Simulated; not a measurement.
**KMgF3: response to strain**

Take KMgF3 in the cubic perovskite structure (space group Pm-3m, No. 221; a = 3.991 Å) as the base.

Strains are applied to the cell and any free atomic positions relax.

Computed with PBEsol (PAW, no spin-orbit coupling).

```csv
isotropic strain (%),pressure (GPa)
0,0.0
0.6,-1.2
1.2,-2.4
1.8,-3.4
2.4,?
3,-5.3
```

Problem. Fit P = P₀ − Bδ + Cδ² with δ = (1 + ε)³ − 1 to the rows shown and predict the withheld row.

Solution. Least squares on the printed values gives P₀ = 0.0 GPa, B = 69.9 GPa, C = 138 GPa (largest residual 0.0 GPa); this predicts -4.4 GPa, and the run gives -4.4 GPa, in agreement.

Stability against distortions was not tested.
